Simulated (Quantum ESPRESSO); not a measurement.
# Several settings converged on CaO (Fm-3m, 2 atoms in the cell)

```
CELL_PARAMETERS angstrom
     -2.41222     0.00000     2.41222
      0.00000     2.41222     2.41222
     -2.41222     2.41222     0.00000
ATOMIC_POSITIONS crystal
  Ca 0.00000 0.00000 0.00000
  O  0.50000 0.50000 0.50000
```

Base method: PBE, GBRV 1.5 ultrasoft (PBE) pseudopotentials (plane waves; Quantum ESPRESSO).

Base settings: ecutwfc = 40 Ry; ecutrho = 200 Ry; occupations = smearing; smearing = fermi-dirac; degauss = 0.00147 Ry; potentials = {Ca: ca_pbe_v1.uspp.F.UPF, O: o_pbe_v1.2.uspp.F.UPF}; K_POINTS = automatic 9 9 9 0 0 0; conv_thr = 1e-08 Ry; mixing_beta = 0.7.

Core times come from one kind of shared machine, to one figure; runs under 30 s give none.

**Zone-centre phonons against the cutoff**

In this ladder: occupations = fixed; smearing = default; degauss = default; nbnd = 14; ph.x.tr2_ph = 1e-14; ph.x.fildyn = dyn.G; ph.x.epsil = true; dynmat.x.fildyn = dyn.G; dynmat.x.asr = simple. Moved along: ecutrho.

The mesh stays at the base's, so the ladder's end is converged at best in this setting alone.

Frequencies are those of the unrelaxed cell, without the LO-TO term of polar crystals.

Only quantities that move along the ladder and can be compared are tabulated.

```csv
ecutwfc,highest zone-centre frequency (cm⁻¹),largest Born charge (mean of the diagonal) (e),mean ε∞
20 Ry,275.7,2.150,3.749
24 Ry,265.9,2.251,3.787
28 Ry,259.5,2.299,3.771
34 Ry,259.1,2.339,3.777
40 Ry,259.3,2.352,3.778
60 Ry,258.9,2.353,3.778
```

Coarsest ecutwfc that holds the highest zone-centre frequency within 1 cm⁻¹ of the last step, with all finer ones: 28 Ry; the step before is off by 7.0 cm⁻¹.

Coarsest ecutwfc that holds the largest Born charge (mean of the diagonal) within 0.05 e of the last step, with all finer ones: 34 Ry; the step before is off by 0.054 e.

Coarsest ecutwfc that holds the mean ε∞ within 0.02 of the last step, with all finer ones: 24 Ry; the step before is off by 0.029.

**The dielectric constant against the mesh**

In this ladder: occupations = fixed; smearing = default; degauss = default; nbnd = 14; ph.x.tr2_ph = 1e-14; ph.x.trans = false; ph.x.epsil = true; ph.x.zeu = true.

Only quantities that move along the ladder and can be compared are tabulated.

```csv
K_POINTS,largest Born charge (mean of the diagonal) (e),mean ε∞
automatic 3 3 3 0 0 0,2.546,4.193
automatic 5 5 5 0 0 0,2.363,3.807
automatic 7 7 7 0 0 0,2.353,3.779
automatic 11 11 11 0 0 0,2.352,3.778
automatic 17 17 17 0 0 0,2.352,3.779
automatic 22 22 22 0 0 0,2.352,3.779
```

Coarsest K_POINTS that holds the largest Born charge (mean of the diagonal) within 0.01 e of the last step, with all finer ones: automatic 7 7 7 0 0 0; the step before is off by 0.011 e.

Coarsest K_POINTS that holds the mean ε∞ within 0.05 of the last step, with all finer ones: automatic 5 5 5 0 0 0; the step before is off by 0.41.

**The size of the supercell around a displaced atom**

On CaO (Fm-3m, 4 atoms in the cell), and larger cells.

Steps: 2 x 1 x 1 supercell, one Ca atom moved by 0.02 angstrom along z; 2 x 2 x 1 supercell, one Ca atom moved by 0.02 angstrom along z; and so on, with the mesh thinned in proportion.

Only quantities that move along the ladder and can be compared are tabulated.

| atoms | largest change of a force by the displacement (eV/Å) | core time / last (rough) |
|---|---|---|
| 4 | 0.1414 | 0.5 |
| 8 | 0.1721 | 0.5 |
| 16 | 0.1651 | 1 |

Smallest size that holds the largest change of a force by the displacement within 0.005 eV/Å: not settled: the last two steps still differ by 0.0070 eV/Å, over half the tolerance, so the ladder does not show it.

On the base run: the starting cell has typed, rounded lattice constants, without a prior relaxation at this level. Its lattice was rescaled by up to half a per cent.
